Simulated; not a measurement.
Worked example: self-consistent single point of Rb2CuBiF6 (Fm-3m, 10 atoms in the cell) in the unnamed code.

Computed with HSE06, default PAW files made with PBE (plane waves; the unnamed code).

```xyz
10
Lattice="0.0000 4.5233 4.5233 4.5233 0.0000 4.5233 4.5233 4.5233 0.0000" Properties=species:S:1:pos:R:3 pbc="T T T"
Rb     6.7850     6.7850     6.7850
Rb     2.2617     2.2617     2.2617
Cu     4.5233     4.5233     4.5233
Bi     0.0000     0.0000     0.0000
F      2.2924     4.5233     4.5233
F      6.7542     4.5233     4.5233
F      4.5233     2.2924     4.5233
F      4.5233     6.7542     4.5233
F      4.5233     4.5233     2.2924
F      4.5233     4.5233     6.7542
```

Reference input (self-consistent single point, DFT, PBE0, plane waves, default PAW files made with PBE): basis.ecutwfc = 420 eV; kpoints.mp_grid.grid = 3 3 3; hamiltonian.xc = pbe0; hamiltonian.pseudopotentials = {kind: paw} (the program's default PAW files); scf.occupations.method = fixed. This run's input differs from it in these lines:

Unnamed-code input:
```diff
@@ -21,3 +21,3 @@
 hamiltonian:
-  xc: pbe0
+  xc: hse06
   pseudopotentials: { kind: paw }
```

Output (repeated stretches shortened):

```
   [... inner SCF lines left out ...]
SCF 1 stopped early in 5 iterations: F = -30412.282668 eV  dr2 = 1.44e-5
Functional: x = pbe(κ = 0.804, μ = 0.2195149727645171) + 0.25 (exact − pbe) at short range (hse, ω = 0.20786987370883472 Å⁻¹), c = pbe(β = 0.06672455060314922); HSE06 as pw.x's `hse` composes it (authors' and Libxc's form: `xc: wpbeh`)
Exchange kernel: α = 0.2500, screened, ω = 0.2079 Å⁻¹, Wigner–Seitz truncation, v(0) = 1042.5337 eV·Å³, q-mesh 3×3×3, nearest image of the exchange supercell L = 19.19 Å, pair-density grid 27×27×27, without the augmentation charges, whose exchange [...]
   [... lines left out ...]
hybrid outer 2: dexx = +2.087e-6 eV, tail = 1.19e-7 eV, Δε = 1.12e-2 eV (about 3.59e-4 eV left of the loop's levels), ΔF = 2.34e-2 eV/Å (tail 3.51e-3)
Exchange kernel: α = 0.2500, screened, ω = 0.2079 Å⁻¹, Wigner–Seitz truncation, v(0) = 1042.5337 eV·Å³, q-mesh 3×3×3, nearest image of the exchange supercell L = 19.19 Å, pair-density grid 27×27×27, without the augmentation charges, whose exchange [...]
SCF 4 converged in 2 iterations: F = -30418.747159 eV  dr2 = 2.56e-9
hybrid outer 3: dexx = +2.118e-9 eV, tail = 6.08e-9 eV, Δε = 3.06e-4 eV (about 1.11e-4 eV left of the loop's levels), ΔF = 4.12e-4 eV/Å (tail 3.18e-4)
hybrid SCF converged: 3 outer / 15 inner (+5 warm-up), last move |dexx| = 2.12e-9 eV, tail = 6.08e-9 eV
Stability not checked (fock_operator)
Free energy (F): -30418.747159 eV
Frozen-core exchange: fock
Internal energy: -30418.747159 eV  (E = F + TS)
E sigma→0 (E₀):  -30418.747159 eV
Fermi energy:    5.707719 eV
--- Forces (eV/Å), atoms counted from 1 ---
  atom   1  Rb     0.00000000    -0.00000000    -0.00000000
  atom   2  Rb    -0.00000000     0.00000000     0.00000000
  atom   3  Cu     0.00000000    -0.00000000     0.00000000
  atom   4  Bi     0.00000000    -0.00000000     0.00000000
   [... lines left out ...]
  atom  10  F      0.00000000    -0.00000000     0.48341951
--- Stress (GPa, compression-positive) ---
       -1.546904      -0.000000       0.000000
       -0.000000      -1.546904      -0.000000
       -0.000000      -0.000000      -1.546904
  P = ⅓ Tr σ = -1.5469 GPa (-15.469 kbar)
  The stress holds the Pulay correction. Without it, at fixed plane waves, as pw.x and ABINIT print it: P = -1.7815 GPa
```

The run converged, with 20 iterations in all over 4 SCF loops. Against the reference run the pressure moves little (-1.62 to -1.55 GPa), the largest force hardly changes (0.490 to 0.483 eV/Å) and the gap on the mesh goes from 3.571 to 2.832 eV.

The starting cell comes from a database of computed structures (which also holds hypothetical and non-ambient phases and stackings), without a prior relaxation at this level. Spin-orbit coupling is off. The unnamed code's pressure includes its estimate of the finite-basis (Pulay) stress.

Cost on one core of a shared machine: roughly 90 s.
